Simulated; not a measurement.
# L1₂ (Cu3Au-type) Pt3Co

Method: RPBE (PAW).

Numerical settings: plane-wave cutoff 520 eV, 14×14×14 k mesh, Fermi–Dirac smearing 0.05 eV, spin-polarised with parallel moments, scalar-relativistic PAW data made under PBE.

Cell: measured lattice: a = b = c = 3.831 Å, α = β = γ = 90.00°.

For L1₂ (Cu3Au-type) Pt3Co, the band gap comes out as none. The magnetic moment (largest site, within a sphere) comes out as 1.97 μB.

Note: cell and atoms aren't relaxed at this level (pressure 15.4 GPa).

Moments are spin moments.

Spin–orbit coupling is not included.

It cost around 100 core-seconds (rough) of CPU time.

The program is a first-principles code.
